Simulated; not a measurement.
**(Al,In)As alloys, zinc blende start, 64-atom cells**

Cells and atoms relaxed. Order is of the mixed sites (0 random, negative unlike neighbours favoured); cells of high symmetry are ordered arrangements. Sheared cells and those that changed their type are left out. Enthalpies are against end members in the zinc blende type.

Calculation: PBE (plane waves to 420 eV, PAW). Scalar-relativistic, without spin–orbit coupling; PBE gaps are too small against experiment.

```tsv
site fractions	space group	order in the first shell	volume (Å³/atom)	mixing enthalpy (meV a site of the first mixed sublattice)	PBE gap (eV)
(1) Al 0.250, In 0.750	P1	-0.08	27.89	18	0.02
(2) Al 0.500, In 0.500	P1	+0.02	26.31	29	0.50
(3) Al 0.500, In 0.500	P1	+0.21	26.33	34	0.46
(4) Al 0.500, In 0.500	P1	-0.21	26.30	26	0.50
(5) Al 0.500, In 0.500	P1	+0.02	26.32	30	0.50
(6) Al 0.750, In 0.250	P1	-0.06	24.86	27	1.05
(7) Al 0.875, In 0.125	P1	0.00	…	…	1.40
```

Problem. What belongs in the gaps?

Solution. 
- (7) Al 0.875, In 0.125, volume (Å³/atom): 24.16
- (7) Al 0.875, In 0.125, mixing enthalpy (meV a site of the first mixed sublattice): 12
